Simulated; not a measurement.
Structures of equal composition on the (0001) surface of 4H silicon carbide (Si plane on top): 2x2 C adatom at H3; 2x2 C adatom at T1; 2x2 C adatom at T4. The slabs share one bottom face, and each structure is named by its start. These are constructed structures in small cells; real faces may alloy, dewet or reconstruct in larger ones, and not all known structures of the face are among them. Slabs of about 10 Å, Fermi-Dirac smearing of 0.025 eV. Bottom of the slabs: H caps. Relaxed from the named starts with such symmetry as they have, on meshes of like density; energies extrapolated to zero smearing; spin only where a row says so; no spin-orbit coupling, no U. Brackets mark spin-polarised runs, whose order is one that fits the cell. Where a second, spin-polarised start was run, the lower counts.

Method: HSE06, at the PBE geometry (plane waves to 420 eV, PAW).

Task: Order them by energy per 1x1 cell (lowest first) at the level HSE06, at the PBE geometry.

Result: 2x2 C adatom at H3 (0.000 eV, gap 1.28 eV on the mesh), 2x2 C adatom at T4 (0.018 eV, gap 1.63 eV on the mesh), 2x2 C adatom at T1 (1.167 eV, gap 0.56 eV on the mesh)
